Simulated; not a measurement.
Base system: InSb in the zinc blende structure (space group F-43m, No. 216; a = 6.5559 Å). Axes: x, y, z lie along the cube axes.

Calculations: unnamed code, r2SCAN, PAW, cutoff 500 eV, no SOC.

Base values:

* **Pressure**: 0.0 GPa
* **Valley order**: Γ 0.02 eV; L along ⟨111⟩ 0.77 eV; a point along ⟨100⟩, about 0.8 Å⁻¹ from Γ 1.48 eV

Perturbation: uniaxial strain ε_yy = −2.13 %, all other strain components held at zero, atoms relaxed at fixed cell.

### Question
How does this affect the valence-band top at Γ, pressure, valley order and energy relative to the base?

### Answer
The valence-band top at Γ (three highest levels, from the VBM) is 0.00, -0.11, -0.11 eV; the pressure (mean of the normal stresses, compression positive) goes from zero to 1.0 GPa; the valley order (the lowest conduction-band minima on the path, energy above the VBM, named in the base's zone) changes from Γ 0.02 eV; L along ⟨111⟩ 0.77 eV; a point along ⟨100⟩, about 0.8 Å⁻¹ from Γ 1.48 eV to Γ 0.08 eV; L along [1-11] 0.74 eV; a point along [010], about 0.8 Å⁻¹ from Γ 1.27 eV; a point along [001], about 0.8 Å⁻¹ from Γ 1.44 eV; the energy grows by 3.3 meV/atom.

Spin-orbit coupling, left out here, splits the valence-band top of InSb at Γ by far more than this strain does, so the three levels and the small gap at Γ hold only without it. The levels and masses belong to the bands next to the band gap. Stability against distortions was not tested. All final runs are without spin polarisation. The base's gap of 0.02 eV at Γ is smaller than the smearing width of 0.05 eV.
